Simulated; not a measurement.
The parent structure is VO$_{2}$ in the rutile structure (space group P4_2/mnm, No. 136; a = 4.584 Å, c = 2.839 Å; ferromagnetic).

(Cell as relaxed with PBE.)

Levels (PAW, earlier PAW set): PBE (420 eV, spin-orbit coupling left out); PBEsol (420 eV, scalar-relativistic without spin-orbit coupling).

Each level relaxes its own structure.

| base | PBE | PBEsol |
|---|---|---|
| volume per atom | 9.94 Å³ | 9.62 Å³ |
| lattice parameter a | 4.584 Å | 4.537 Å |
| band gap | zero | zero |
| largest site moment | 0.83 μB | 0.79 μB |

Perturbation: a hydrostatic pressure of 2.1 GPa.

| quantity | PBE | PBEsol |
|---|---|---|
| volume per atom | 9.85 Å³ | ___ |
| c/a ratio | 0.620 | ___ |
| magnetic state | ferromagnetic | ___ |

Q: What does PBEsol give?

A: 
- volume per atom, PBEsol: 9.54 Å³
- c/a ratio, PBEsol: 0.618
- magnetic state, PBEsol: ferromagnetic

PBE's volume per atom lies 0.31 Å³ above PBEsol's (3.3 %); the two agree on the magnetic state. Neither level is exact; PBEsol is the comparison here, not a measurement.

The magnetic state is the one reached from the starting moments; the real material's order can differ, and small cells can't hold many antiferromagnetic ones. Load acts through the strain it causes; cell and atoms are relaxed under it. Whether these cells are dynamically stable was not tested. No Hubbard U is applied, and correlation can decide whether such a compound is a metal. The base started in Pnnm and relaxed to P4_2/mnm at this level.
